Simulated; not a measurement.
**MgO: electrons 7.0×10^21 cm⁻³**

The reference is MgO in the rock salt structure (space group Fm-3m, No. 225; a = 4.214 Å).

It is then changed as follows: 0.131 electrons added to each cell, a density of 7.0×10^21 cm⁻³, with a uniform compensating background at fixed cell and a 300 K Fermi–Dirac width.

Method: plane-wave PAW DFT at the PBEsol level (unnamed code 420 eV), spin-orbit coupling left out. Γ-centred 31×31×31 mesh, Fermi–Dirac width 0.0259 eV.

The gap between the host's bands drops by 0.14 eV, from 4.62 eV to 4.48 eV and the gap character remains direct at Γ. The Fermi level relative to the doped band's edge (positive inside the band; to 0.05 eV) comes out as +2.35 eV.

Final structure:

```
MgO
1.0
    0.00000     2.10706     2.10706
    2.10706     0.00000     2.10706
    2.10706     2.10706     0.00000
O Mg
1 1
Direct
  0.00000   0.00000   0.00000
  0.50000   0.50000   0.50000
```
Cell charge -0.130966.

Cost of the whole job for the changed cell (relaxation, final SCF and bands): about 30 core-seconds (a rough figure).

Carriers are added with a uniform compensating background; total energy and stress of such cells depend on the potential's zero and are not compared; many-body gap narrowing is missing at this level. Stability against distortions was not tested.
